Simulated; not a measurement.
AlN-ML on WS2 (WS2 trigonal-prismatic (1H); facing N atop S, held by symmetry; AlN-ML a predicted or substrate-bound sheet, here free; layers strained to one cell), space group P3m1.

The geometry comes from a PBE+D3(BJ) relaxation.

```yaml
crystal:
  lattice:
    - [3.15936, 0.00000, 0.00000]
    - [-1.57968, 2.73608, 0.00000]
    - [0.00000, 0.00000, 24.49000]
  atoms:
    - { symbol: S, position: [0.66667, 0.33333, 0.36436] }
    - { symbol: W, position: [0.33333, 0.66667, 0.42872] }
    - { symbol: S, position: [0.66667, 0.33333, 0.49306] }
    - { symbol: Al, position: [0.00000, 0.00000, 0.63665] }
    - { symbol: N, position: [0.66667, 0.33333, 0.63703] }
```

The numbers are results of HSE06 (plane waves to 420 eV, PAW), not measurements. Spin–orbit coupling is left out; with elements this heavy it can move edges by tenths of an eV. Its k-point mesh 9×9×1, Fermi–Dirac width 0.01 eV. HSE06 ran on meshes of its own (9×9×1); its edges and gaps are taken over the mesh and over extra points off it, mostly where PBE has its edges. A dipole correction is on.

List the levels next to the gap at (0.333, 0.333, 0.000) of this cell's own (folded) zone, from the top of the valence band (the table ends after a fixed count of bands, which can cut a degenerate set).


```csv
band,E − E_v (eV)
v4,-3.762
v3,-2.896
v2,-0.053
v1,0.000
c1,2.416
c2,3.971
c3,4.887
c4,6.658
```
